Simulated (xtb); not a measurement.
xtb 6.7.1, GFN2-xTB: Si(Br)(Et)(OMe)2 (CC[Si](Br)(OC)OC), 19 atoms. The geometry is a generated start, not checked to be a minimum at this level.

| Property | Value |
|---|---|
| run flags | --grad |
| method | GFN2-xTB |
| --acc | 1 (default) |
| --etemp (K) | 300 (default) |
| basis functions | 55 |
| valence electrons | 50 |

```xyz
19

C     -2.2047    -0.8706    -0.4863
C     -1.3690    -0.8187     0.7897
Si     0.3719    -0.1576     0.4850
Br     1.4555    -0.0060     2.4221
O      0.4719     1.3092    -0.1939
C      0.0779     2.5572     0.3121
O      1.1062    -1.2231    -0.4660
C      2.3970    -1.1956    -1.0149
H     -3.2176    -1.2059    -0.2675
H     -1.7598    -1.5622    -1.2000
H     -2.2621     0.1109    -0.9539
H     -1.8718    -0.1875     1.5242
H     -1.3212    -1.8171     1.2245
H     -1.0111     2.6175     0.3757
H      0.5031     2.7236     1.3056
H      0.4458     3.3187    -0.3738
H      2.5425    -2.1335    -1.5496
H      2.4973    -0.3564    -1.7059
H      3.1481    -1.1030    -0.2271
```

One run each on 1 thread. Values of broydamp tried: 0.02, 0.05, 0.1, 0.2, 0.4 (default), 0.6, 0.8, 1.

**Question.** How does the count of SCC iterations change with broydamp, and where is it least?

**Answer.** Fewest SCC iterations, within one of each other: 0.4 (default) with 15, 0.6 with 15, 0.8 with 15, 1 with 16. The count rises to 27 at 0.02. All converge to one solution.

```
broydamp       SCC iterations            end
-------------  --------------  -------------
0.02                       27  same solution
0.05                       24  same solution
0.1                        22  same solution
0.2                        20  same solution
0.4 (default)              15  same solution
0.6                        15  same solution
0.8                        15  same solution
1                          16  same solution
```
